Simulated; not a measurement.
**Band gap of stishovite (SiO2) at several levels of theory**

No measured gap is used here.

```
level (code)                      value (eV)  cell (Å³/atom)
-----------------------------  -------------  --------------
LDA                   5.60 (direct)            7.76
PBE                   5.62 (direct)            7.76
PBEsol                            …            7.76
RPBE                              …            7.76
PBE-D3(BJ)                     5.30            7.90
r²SCAN                6.58 (direct)            7.76
B3LYP (VWN-RPA form)              …            7.76
G0W0@HSE06            9.63 (direct)            7.76
G0W0@HSE06+SOC                 9.63            7.76
G0W0@PBE              8.78 (direct)            7.76
G0W0@PBE+SOC                   8.78            7.76
```

**Question.** Complete the blanks.

**Answer.** 
- PBEsol, value (eV): 5.57 (direct)
- RPBE, value (eV): 5.69 (direct)
- B3LYP (VWN-RPA form), value (eV): 8.09 (direct)

Computed values are for a static lattice.  PBE-D3(BJ): the gap is read on the k mesh or supercell of the run alone and can be too large. G0W0@HSE06, G0W0@HSE06+SOC: GW on a hybrid start was not checked against another program. G0W0@HSE06+SOC, G0W0@PBE+SOC: spin–orbit coupling enters as the shift of the gap found with a semilocal functional. Values are at the measured cell (atoms relaxed with PBEsol); PBE-D3(BJ) at the level's own relaxed cell. Cutoffs and k meshes differ between the levels. The program's density-functional and Hartree–Fock values are scalar-relativistic unless marked +SOC, with PAW data made under PBE.
